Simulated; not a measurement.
**Al₄C₃ (R-3m, No. 166)**

Method: G0W0@PBEsol (hard PAW, contour deformation, complete-basis limit).

Run with largest k mesh 6×6×6 (not extrapolated in the mesh).

Cell (measured lattice):

```yaml
crystal:
  lattice:
    - [8.38194, -1.66450, 0.00000]
    - [8.38194, 1.66450, 0.00000]
    - [8.05140, 0.00000, 2.86399]
  atoms:
    - { symbol: Al, position: [0.12800, 0.12800, 0.12800] }
    - { symbol: Al, position: [0.87200, 0.87200, 0.87200] }
    - { symbol: Al, position: [0.29300, 0.29300, 0.29300] }
    - { symbol: Al, position: [0.70700, 0.70700, 0.70700] }
    - { symbol: C, position: [0.21700, 0.21700, 0.21700] }
    - { symbol: C, position: [0.78300, 0.78300, 0.78300] }
    - { symbol: C, position: [0.00000, 0.00000, 0.00000] }
```

* **band gap**: 2.40 eV ± 0.03 (indirect)

Note: cell and atoms aren't relaxed at this level; the gap holds a correction of +0.29 eV to the complete basis.

A ± joins the spread of the basis fit and the last step in the k mesh; it leaves out the method's own miss.
